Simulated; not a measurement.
We look at the formation energy of PdTe (Cmcm) from the elements. Reaction: Te (P3₁21) + Pd (fcc) → PdTe (Cmcm). Negative: the products are lower in energy. The value is per atom of the solid.

PdTe (Cmcm), 4 atoms in the cell; this is a structure built by hand that this text hasn't matched to a measured one; metallic (partly filled levels) with PBE, k-point mesh 10×8×10 on the run's own vectors.
```
CELL_PARAMETERS angstrom
      3.77388     0.00000     0.00000
      0.00000     0.00000    -4.08865
     -1.88694     5.19406     0.00000
ATOMIC_POSITIONS crystal
  Te 0.35933 0.25000 0.71867
  Pd 0.09713 0.25000 0.19425
  Te 0.64067 0.75000 0.28133
  Pd 0.90287 0.75000 0.80575
```

Te (P3₁21), 3 atoms in the cell; a narrow-gap semiconductor with PBE (only the smearing leaves levels at the band edge partly filled), k-point mesh 12×12×6 on the run's own vectors. Conventional cell: a = 4.3164 Å, b = 4.3164 Å, c = 5.9666 Å, α = 90.00°, β = 90.00°, γ = 120.00°.

Pd (fcc, Fm-3m), 1 atom in the cell, k-point mesh 26×26×26 on the run's own vectors. Conventional cell: a = b = c = 3.892 Å, α = β = γ = 90.00°.

Plane-wave PAW calculations with the program, its default PAW set, cutoff 420 eV, 500 eV for r2SCAN. The structures are at rest with PBE+D3(BJ); other levels are single points on them. Neutral cells; Fermi-Dirac smearing of at most 0.10 eV in the solids, energies taken to zero width. The lattices are those relaxed with PBE+D3(BJ), so at other levels the solids can be strained, which adds to the spread. A dispersion term (D3(BJ), or D4 for r2SCAN) was computed beside these levels and is taken off wherever the name lacks it. Nuclei at rest; no vibrational terms. The runs are scalar-relativistic, without spin-orbit coupling.

Question: Predict the value from r2SCAN+D4.

Answer: -0.26 eV/atom, for Te (P3₁21) + Pd (fcc) → PdTe (Cmcm).

Question: List the value at the remaining levels and say how far they part.

Answer: 
| Method | value (eV/atom) | less r2SCAN+D4 |
|---|---|---|
| PBE | -0.25 | 0.01 |
| r2SCAN | -0.23 | 0.03 |

The levels span 0.03 eV/atom, from r2SCAN+D4 (-0.26) to r2SCAN (-0.23).
